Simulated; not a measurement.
We consider 1T (CdI2-type) CaI2, described by PBE-D4 (plane waves, PAW).

Run with plane-wave cutoff 500 eV, scalar-relativistic PAW data made under PBE.

Computed at the level's own relaxed cell.

**Question.** Give the computed volume per atom, equilibrium lattice constant a and c axis length.

**Answer.** 
* **volume per atom**: 39.32 Å³/atom
* **equilibrium lattice constant a**: 4.437 Å
* **c axis length**: 6.919 Å

Spin–orbit coupling is not included.

Computed values are for the static lattice.

It cost very roughly 40 core-seconds of CPU time.
